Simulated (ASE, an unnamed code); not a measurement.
A thermal frame of composition CaCl2, cell Ca22Cl44, held well above this temperature first, at a temperature that wasn't checked against the liquidus, so perhaps supercooled [in the CHGNet run: it was liquid; mean temperature 921 K (target 940 K); density 1.94 g/cm³, volume +9 % from the start cell's; mean pressure 0.5 GPa against a target of 0], from MD with the machine-learned potential CHGNet 0.3.0 in ASE at 940 K. Calculation: PBE (plane waves, PAW; the unnamed code).

```
Item                                               Value
-----------------  -------------------------------------
plane-wave cutoff                                 420 eV
k-points                                          Γ only
Fermi-Dirac width                               0.081 eV
spin               not polarised; no spin-orbit coupling
```

A check of the k-sampling: on the last frame of the same run a denser mesh moved the PBE forces by 0.002 eV/Å rms, the static pressure by -0.01 GPa and the free energy by -1 meV/atom.

```yaml
crystal:
  lattice:
    - [12.78408, 0.00000, 0.00000]
    - [0.00000, 12.78408, 0.00000]
    - [0.00000, 0.00000, 12.78408]
  atoms:
    - { symbol: Ca, position: [0.54144, 0.75245, 0.40206] }
    - { symbol: Ca, position: [0.52109, 0.48943, 0.21246] }
    - { symbol: Ca, position: [0.10009, 0.03018, 0.14789] }
    - { symbol: Ca, position: [0.83060, 0.68675, 0.58763] }
    - { symbol: Ca, position: [0.99978, 0.34046, 0.29308] }
    - { symbol: Ca, position: [0.03846, 0.72402, 0.08419] }
    - { symbol: Ca, position: [0.70518, 0.07278, 0.67553] }
    - { symbol: Ca, position: [0.11541, 0.77294, 0.77772] }
    - { symbol: Ca, position: [0.85399, 0.97945, 0.32271] }
    - { symbol: Ca, position: [0.43422, 0.06184, 0.37592] }
    - { symbol: Ca, position: [0.49031, 0.34322, 0.96579] }
    - { symbol: Ca, position: [0.18513, 0.63661, 0.37535] }
    - { symbol: Ca, position: [0.40209, 0.50593, 0.72853] }
    - { symbol: Ca, position: [0.75696, 0.93205, 0.98030] }
    - { symbol: Ca, position: [0.07518, 0.05420, 0.58641] }
    - { symbol: Ca, position: [0.68065, 0.33778, 0.51466] }
    - { symbol: Ca, position: [0.52329, 0.77746, 0.82788] }
    - { symbol: Ca, position: [0.86868, 0.23033, 0.96688] }
    - { symbol: Ca, position: [0.29399, 0.29963, 0.47456] }
    - { symbol: Ca, position: [0.34926, 0.00080, 0.88741] }
    - { symbol: Ca, position: [0.99872, 0.45420, 0.63953] }
    - { symbol: Ca, position: [0.08164, 0.41970, 0.99883] }
    - { symbol: Cl, position: [0.52606, 0.01527, 0.76429] }
    - { symbol: Cl, position: [0.66967, 0.58113, 0.33172] }
    - { symbol: Cl, position: [0.62442, 0.15084, 0.50929] }
    - { symbol: Cl, position: [0.47122, 0.38774, 0.57040] }
    - { symbol: Cl, position: [0.80336, 0.49570, 0.60743] }
    - { symbol: Cl, position: [0.46693, 0.31400, 0.32211] }
    - { symbol: Cl, position: [0.12828, 0.01966, 0.78981] }
    - { symbol: Cl, position: [0.09907, 0.83563, 0.56210] }
    - { symbol: Cl, position: [0.19017, 0.43824, 0.34134] }
    - { symbol: Cl, position: [0.33166, 0.07703, 0.56233] }
    - { symbol: Cl, position: [0.87199, 0.01307, 0.54802] }
    - { symbol: Cl, position: [0.11652, 0.25181, 0.59318] }
    - { symbol: Cl, position: [0.67871, 0.23006, 0.02778] }
    - { symbol: Cl, position: [0.36420, 0.42138, 0.08318] }
    - { symbol: Cl, position: [0.96541, 0.83730, 0.93750] }
    - { symbol: Cl, position: [0.33573, 0.33900, 0.82063] }
    - { symbol: Cl, position: [0.96965, 0.37968, 0.84451] }
    - { symbol: Cl, position: [0.62027, 0.48505, 0.03683] }
    - { symbol: Cl, position: [0.88250, 0.39619, 0.11930] }
    - { symbol: Cl, position: [0.00103, 0.11465, 0.32857] }
    - { symbol: Cl, position: [0.74721, 0.25509, 0.73645] }
    - { symbol: Cl, position: [0.36393, 0.86414, 0.37349] }
    - { symbol: Cl, position: [0.84609, 0.35370, 0.39397] }
    - { symbol: Cl, position: [0.43878, 0.61459, 0.89314] }
    - { symbol: Cl, position: [0.53394, 0.68074, 0.63188] }
    - { symbol: Cl, position: [0.39238, 0.58634, 0.35186] }
    - { symbol: Cl, position: [0.20261, 0.51720, 0.60194] }
    - { symbol: Cl, position: [0.98246, 0.65839, 0.71742] }
    - { symbol: Cl, position: [0.23788, 0.91917, 0.05144] }
    - { symbol: Cl, position: [0.28017, 0.14228, 0.26868] }
    - { symbol: Cl, position: [0.74578, 0.78820, 0.75862] }
    - { symbol: Cl, position: [0.74587, 0.80620, 0.44184] }
    - { symbol: Cl, position: [0.09774, 0.24999, 0.10396] }
    - { symbol: Cl, position: [0.31395, 0.83400, 0.75179] }
    - { symbol: Cl, position: [0.59734, 0.82874, 0.01643] }
    - { symbol: Cl, position: [0.98525, 0.57241, 0.45665] }
    - { symbol: Cl, position: [0.13774, 0.59019, 0.92850] }
    - { symbol: Cl, position: [0.87690, 0.05977, 0.10817] }
    - { symbol: Cl, position: [0.85688, 0.77860, 0.17453] }
    - { symbol: Cl, position: [0.61185, 0.99169, 0.31523] }
    - { symbol: Cl, position: [0.81908, 0.07112, 0.84142] }
    - { symbol: Cl, position: [0.45482, 0.11814, 0.01771] }
    - { symbol: Cl, position: [0.04143, 0.53809, 0.18978] }
    - { symbol: Cl, position: [0.08075, 0.85080, 0.25136] }
```

Problem. Give the forces on all atoms (eV/Å), the static pressure (no kinetic part), the Kohn-Sham gap at the supercell's Γ point.

Solution. 
| atom | Fx Fy Fz |
|---|---|
| Ca1 | 0.175 -0.370 0.070 |
| Ca2 | 0.005 -0.252 0.272 |
| Ca3 | 0.409 0.679 0.399 |
| Ca4 | -0.243 1.205 -0.485 |
| Ca5 | 1.340 0.255 -1.653 |
| Ca6 | -0.320 -0.269 0.662 |
| Ca7 | -0.114 -0.738 -0.101 |
| Ca8 | 1.082 1.751 0.449 |
| Ca9 | -1.161 -1.231 -0.035 |
| Ca10 | -0.166 0.149 0.040 |
| Ca11 | 1.040 -1.477 -0.227 |
| Ca12 | -0.467 0.302 0.434 |
| Ca13 | -0.426 0.457 -1.019 |
| Ca14 | 1.048 -0.247 0.086 |
| Ca15 | 0.605 -1.062 0.191 |
| Ca16 | -0.225 0.828 0.338 |
| Ca17 | 0.811 0.535 -1.088 |
| Ca18 | -0.611 0.590 0.460 |
| Ca19 | 0.443 -0.021 -0.279 |
| Ca20 | -0.402 0.623 -0.048 |
| Ca21 | 0.789 -0.053 -0.161 |
| Ca22 | 0.195 0.077 1.477 |
| Cl23 | -0.034 -0.612 0.250 |
| Cl24 | -0.621 0.038 0.116 |
| Cl25 | -0.480 -0.355 -0.391 |
| Cl26 | 0.122 0.022 0.225 |
| Cl27 | -1.172 -1.033 0.509 |
| Cl28 | 0.256 -0.267 0.396 |
| Cl29 | 0.032 0.037 0.012 |
| Cl30 | 0.013 0.217 0.065 |
| Cl31 | 0.224 -1.478 0.436 |
| Cl32 | -0.317 0.750 -0.472 |
| Cl33 | 0.078 0.173 -0.092 |
| Cl34 | -0.260 0.816 -0.212 |
| Cl35 | -0.045 -0.093 -0.177 |
| Cl36 | -1.137 0.534 0.922 |
| Cl37 | 0.159 0.248 -0.599 |
| Cl38 | 0.027 -0.096 -0.020 |
| Cl39 | -0.326 -0.327 -0.812 |
| Cl40 | 0.260 0.262 -0.127 |
| Cl41 | -0.198 -0.970 -0.738 |
| Cl42 | 0.581 0.433 0.360 |
| Cl43 | -0.383 1.622 -0.902 |
| Cl44 | 0.195 -0.389 0.052 |
| Cl45 | -1.453 -0.352 1.000 |
| Cl46 | -0.357 -0.545 0.329 |
| Cl47 | -0.284 -0.214 -0.283 |
| Cl48 | 0.007 0.772 0.111 |
| Cl49 | 0.623 0.070 0.287 |
| Cl50 | -1.014 -1.578 -0.079 |
| Cl51 | 0.188 -0.303 -0.545 |
| Cl52 | -0.598 -0.112 0.243 |
| Cl53 | -0.360 0.387 0.234 |
| Cl54 | 0.073 0.241 0.035 |
| Cl55 | 0.042 -0.878 -0.068 |
| Cl56 | 0.622 -0.232 0.474 |
| Cl57 | -0.851 -0.276 0.013 |
| Cl58 | 0.335 0.417 -0.057 |
| Cl59 | 0.398 1.551 -0.374 |
| Cl60 | 0.221 -0.201 0.184 |
| Cl61 | -0.546 0.487 -0.133 |
| Cl62 | 0.763 -0.553 -0.491 |
| Cl63 | 0.822 -1.191 0.667 |
| Cl64 | -0.577 0.103 -0.366 |
| Cl65 | 0.831 1.286 -0.225 |
| Cl66 | 0.333 -0.142 0.462 |
- static pressure (no kinetic part): 0.69 GPa
- Kohn-Sham gap at the supercell's Γ point: 3.32 eV
